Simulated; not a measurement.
# A computed series for AlRu: pressure series

Base system: AlRu in the CsCl type structure (space group Pm-3m, No. 221).

```xyz
2
Lattice="2.9825 0.0000 0.0000 0.0000 2.9825 0.0000 0.0000 0.0000 2.9825" Properties=species:S:1:pos:R:3 pbc="T T T"
Al     1.4913     1.4913     1.4913
Ru     0.0000     0.0000     0.0000
```

Cell and atoms are relaxed at each pressure.

Computed with r2SCAN, no spin-orbit coupling.

Notes on the quantities. enthalpy: H = E + PV relative to the base's energy.

```csv
case,lattice parameter a,enthalpy
base,5.636 bohr,–
pressure −2 GPa,5.654 bohr,-0.17 eV/atom
pressure −1 GPa,[?],-0.08 eV/atom
pressure 0.9 GPa,5.629 bohr,+0.07 eV/atom
pressure 2.1 GPa,5.619 bohr,+0.17 eV/atom
pressure 4.5 GPa,5.600 bohr,+0.37 eV/atom
pressure 9 GPa,5.566 bohr,+0.73 eV/atom
pressure 15 GPa,5.525 bohr,+1.20 eV/atom
pressure 22.5 GPa,5.479 bohr,+1.78 eV/atom
pressure 30 GPa,5.438 bohr,+2.35 eV/atom
```

**Question.** Some entries are withheld; estimate them.

**Answer.** 
- pressure −1 GPa, lattice parameter a: 5.645 bohr

Load acts through the strain it causes; cell and atoms are relaxed under it. Stability against distortions was not tested. Competing high-pressure phases were not computed. The final runs are not spin-polarised.
